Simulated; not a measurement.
This concerns the energy of one form of Cd over another. The value is E(A) − E(B), in meV per atom.

A: Cd (diamond, Fd-3m), 2 atoms in the cell; this is a structure built by hand that this text hasn't matched to a measured one, k-point mesh 16×16×16 on the run's own vectors.
```
CELL_PARAMETERS angstrom
      0.00000     3.34776     3.34776
      3.34776     0.00000     3.34776
      3.34776     3.34776     0.00000
ATOMIC_POSITIONS crystal
  Cd 0.00000 0.00000 0.00000
  Cd 0.25000 0.25000 0.25000
```

B: Cd (hcp, P6₃/mmc), 2 atoms in the cell, k-point mesh 24×24×12 on the run's own vectors.
```xyz
2
Lattice="3.0292 0.0000 0.0000 -1.5146 2.6233 0.0000 0.0000 0.0000 5.7607" Properties=species:S:1:pos:R:3 pbc="T T T"
Cd     0.0000     1.7489     4.3205
Cd     1.5146     0.8744     1.4402
```

All numbers come from an electronic-structure code, plane waves with PAW, the program's default PAW set, cutoff 500 eV. The structures are at rest with PBE; other levels are single points on them. Neutral cells; Fermi-Dirac smearing of at most 0.10 eV in the solids, energies taken to zero width. The lattices are those relaxed with PBE, so at other levels the solids can be strained. A dispersion term (D3(BJ), or D4 for r2SCAN) was computed beside these levels and is taken off wherever the name lacks it. Nuclei at rest; no vibrational terms. No phonons were computed, so the higher form may be unstable once its symmetry is let go.

Predict the value from r2SCAN.

419 meV/atom for A less B, so Cd (hcp, P6₃/mmc) (B) lies lower.
